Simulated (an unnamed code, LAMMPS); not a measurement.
Σ67 (776) [1-10] symmetric tilt, annealed from start 2, in Al (fcc)

Cell 33.08 × 17.15 × 25.56 Å, Al864, 864 atoms. Prepared with Mendelev's EAM (Al_mm.eam.fs) run with LAMMPS: 40 ps at 600 K, cooling over 40 ps and minimisation with the cell free along the normal, at the potential's lattice parameter; then scaled to the PBE one. 

These are PBE, support functions at accuracy medium on the grid of 420 eV (PAW; the unnamed code) values and carry that method's errors.

Basis: localised support functions (accuracy medium) on a full density matrix. k-points: zone centre alone; occupations: Fermi-Dirac, 0.10 eV; spin polarisation not allowed. Spin-orbit coupling is left out.

```yaml
coordination (neighbours within 3.376 Å): 0.7 % 10-fold, 5.6 % 11-fold, 91.0 % 12-fold, 2.8 % 13-fold
Al-Al bonds, mean ± spread: 2.874 ± 0.064 Å
pressure: -0.46 GPa
cost_of_the_final_run: around 90 core-minutes (rough), 11 SCF iterations, 16 GiB
```
